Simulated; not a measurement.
Effect of isotropic strain +3.00 % on HgTe

The reference is HgTe in the zinc blende structure (space group F-43m, No. 216; a = 6.510 Å).

It is then changed as follows: every lattice vector is stretched by 3.00 %; the atoms relax in the strained cell.

The values are results of PBEsol (PAW; 420 eV plane waves; no SOC), not measurements. Γ-centred 9×9×9 mesh, Fermi–Dirac width 0.05 eV.

```tsv
quantity	base	changed	shift
volume per atom	34.48 Å³	37.68 Å³	+3.20 Å³
shortest interatomic distance	281.9 pm	290.3 pm	+8.46 pm
energy relative to the base (free energy F)	0 meV/atom	+32 meV/atom	+32 meV/atom
pressure	0.0 GPa	-3.0 GPa	-3.0 GPa
band gap	zero	zero	–
```

With Hg and Te present, leaving out spin-orbit coupling can change the band edges. No phonon test of stability was made. All final runs are without spin polarisation. The zero gap is a property of the material: zinc blende HgTe is a semimetal with inverted bands, whose highest filled and lowest empty levels touch at Γ by symmetry. Isotropic strain keeps that symmetry.
